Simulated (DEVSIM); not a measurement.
Structure: TiN/Ta2O5/SiO2/n-Si capacitor, at 300 K.

| layer (left to right) | material | thickness (nm) | Nd (cm⁻³) |
|---|---|---|---|
| 1 | Ta2O5 | 15.0 | - |
| 2 | SiO2 | 1.30 | - |
| 3 | Si | 810 | 5e17 |

Metal gate on the left, work function 4.7 eV. Fixed charge at the semiconductor interface -6.3e10 cm⁻² (in units of +e); no interface traps.

This is a model device: material constants are rounded textbook-type values typed into the input, and sizes, dopings and lifetimes were drawn at random. Values at 300 K.

```csv
parameter,Ta2O5,SiO2,Si
gap (eV),4.4,9,1.124
affinity (eV),3.3,0.9,4.05
permittivity,24,3.9,11.7
Nc (cm⁻³),-,-,2.86e19
Nv (cm⁻³),-,-,3.1e19
```

DEVSIM, 1D Poisson equation in equilibrium, Boltzmann statistics, complete ionisation; no quantum confinement or tunnelling. Metal contacts follow the ideal Schottky-Mott rule: no Fermi-level pinning, no interface dipoles.

### Question
Tabulate band edges, carrier densities and field at -0.3 V on the gate.

### Answer
Energies count from the Fermi level of the right contact; mesh points crowd at the junctions.

```csv
x (μm),Ec (eV),Ev (eV),n (cm⁻³),p (cm⁻³),field (V/cm)
0.000,1.700,-2.700,< 1e2,< 1e2,-130000
0.001282,1.683,-2.717,< 1e2,< 1e2,-130000
0.003755,1.650,-2.750,< 1e2,< 1e2,-130000
0.007993,1.594,-2.806,< 1e2,< 1e2,-130000
0.01292,1.528,-2.872,< 1e2,< 1e2,-130000
0.01459,1.506,-2.894,< 1e2,< 1e2,-130000
0.01541,3.867,-5.133,< 1e2,< 1e2,-820000
0.01627,3.797,-5.203,< 1e2,< 1e2,-660000
0.01750,0.612,-0.512,1.5e9,7.7e10,-270000
0.02029,0.539,-0.585,2.5e10,4.6e9,-250000
0.02634,0.401,-0.723,5.3e12,2.2e7,-200000
0.04602,0.147,-0.977,9.8e16,1200,-57000
0.08234,0.105,-1.019,5.0e17,230,-180
0.1614,0.105,-1.019,5.0e17,230,≈ 0
0.4183,0.105,-1.019,5.0e17,230,≈ 0
0.6344,0.105,-1.019,5.0e17,230,≈ 0
0.7387,0.105,-1.019,5.0e17,230,≈ 0
0.7867,0.105,-1.019,5.0e17,230,≈ 0
0.8127,0.105,-1.019,5.0e17,230,≈ 0
0.8207,0.105,-1.019,5.0e17,230,≈ 0
0.8243,0.105,-1.019,5.0e17,230,≈ 0
0.8263,0.105,-1.019,5.0e17,230,≈ 0
```
